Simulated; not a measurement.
```xyz
35
Lattice="4.1504 0.0000 0.0000 0.0000 4.1504 0.0000 0.0000 0.0000 28.6314" Properties=species:S:1:pos:R:3 pbc="T T T"
Sr     0.0000     0.0000    -0.0151
O      2.0752     2.0752     0.0007
Hf     2.0752     2.0752     2.0669
O      2.0752     0.0000     2.0669
O      0.0000     2.0752     2.0669
Sr     0.0000     0.0000     4.1489
O      2.0752     2.0752     4.1331
Sn     2.0752     2.0752     6.1698
O      2.0752     0.0000     6.1631
O      0.0000     2.0752     6.1631
Sr     0.0000     0.0000     8.2156
O      2.0752     2.0752     8.2133
Sn     2.0752     2.0752    10.2553
O      2.0752     0.0000    10.2551
O      0.0000     2.0752    10.2551
Sr     0.0000     0.0000    12.2983
O      2.0752     2.0752    12.2978
Sn     2.0752     2.0752    14.3402
O      2.0752     0.0000    14.3402
O      0.0000     2.0752    14.3402
Sr     0.0000     0.0000    16.3826
O      2.0752     2.0752    16.3826
Sn     2.0752     2.0752    18.4250
O      2.0752     0.0000    18.4250
O      0.0000     2.0752    18.4250
Sr     0.0000     0.0000    20.4669
O      2.0752     2.0752    20.4674
Sn     2.0752     2.0752    22.5099
O      2.0752     0.0000    22.5101
O      0.0000     2.0752    22.5101
Sr     0.0000     0.0000    24.5497
O      2.0752     2.0752    24.5520
Sn     2.0752     2.0752    26.5954
O      2.0752     0.0000    26.6021
O      0.0000     2.0752    26.6021
```

Method: PBE (plane waves to 420 eV, PAW). Scalar-relativistic, without spin–orbit coupling. Its k-point mesh 6×6×1, Fermi–Dirac width 0.01 eV.

Question: This cell holds two materials in layers. Name them, and give its gap.

Answer: A (001) superlattice of 1 unit cells of SrHfO3 and 6 of SrSnO3 (both in the cubic perovskite type), in-plane lattice that of SrHfO3; the cell holds Sr7O21Hf1Sn6 (SrHfO3 and SrSnO3 held in this type, which need not be the stable form; untilted and non-polar, as the cell's symmetry holds it, where a distortion can lie lower).
strain of bulk SrSnO3 held on this lattice, in plane and along the normal: +1.06 %, then -0.56 %
PBE gap of the superlattice over the mesh and listed points off it: 0.95 eV
